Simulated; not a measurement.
# Response to strain in Sn

Take Sn (space group I4_1/amd, No. 141; relaxed with 0.1 eV smearing) as the base.

```yaml
crystal:
  lattice:
    - [-2.97474, 2.97474, 1.60684]
    - [2.97474, -2.97474, 1.60684]
    - [2.97474, 2.97474, -1.60684]
  atoms:
    - { symbol: Sn, position: [0.75000, 0.25000, 0.50000] }
    - { symbol: Sn, position: [0.00000, 0.00000, 0.00000] }
```

Cartesian axes are those of the cell as printed.

Strains are applied to the cell and any free atomic positions relax; under biaxial strain the out-of-plane vector relaxes too.

Computed with an electronic-structure code, PBE, PAW, cutoff 420 eV, no spin-orbit coupling.

Candidates:
(a) biaxial strain +1.04 %, plane normal [001], relaxed out of plane
(b) biaxial strain −0.45 %, plane normal [001], relaxed out of plane
(c) biaxial strain −1.82 %, plane normal [001], relaxed out of plane

Q: Order them by out-of-plane strain, lowest first.

A: (a) biaxial strain +1.04 %, plane normal [001], relaxed out of plane (-0.85 %), (b) biaxial strain −0.45 %, plane normal [001], relaxed out of plane (+0.18 %), (c) biaxial strain −1.82 %, plane normal [001], relaxed out of plane (+1.56 %)

A biaxial case was relaxed in a doubled cell and then solved in the primitive one, where an out-of-plane stress remains: 0.19 GPa in (a), 0.12 GPa in (b) and −0.05 GPa in (c), compression positive. The strains are therefore rough, and that of (b) is uncertain by about its own size; the order is not affected. Stability against distortions was not tested.
